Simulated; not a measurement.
Take Mg$_{2}$Ge in the anti-fluorite structure (space group Fm-3m, No. 225; a = 6.364 Å) as the base.

Perturbation: an isotropic linear strain of −1.42 %; the atoms relax in the strained cell.

Levels (PAW): PBEsol (420 eV, scalar-relativistic without spin-orbit coupling); r2SCAN (500 eV, no spin-orbit coupling).

The geometry is relaxed with PBEsol.

| Property | Value |
|---|---|
| PBEsol smallest direct gap | 1.27 eV |
| PBEsol pressure | 2.5 GPa |

Q: What does r2SCAN give at this geometry for the electron mass, hole mass, smallest direct gap and pressure?

A: The electron mass comes out as 0.53 mₑ along k, 0.19 mₑ across (at X); the hole mass (degenerate bands, along [100]) comes out as 0.12, 0.34, 0.34 mₑ (at Γ); the smallest direct gap goes up by 0.664 eV (1.27 eV → 1.94 eV); the pressure rises by 0.2 GPa (2.5 GPa → 2.7 GPa).

Single points use the geometry relaxed with PBEsol. Their cutoffs differ, which shifts pressures a little. Masses are band curvatures over ±0.01 Å⁻¹ around the edge. Along k means along the line from Γ to the band edge. Whether these cells are dynamically stable was not tested. All final runs are without spin polarisation.
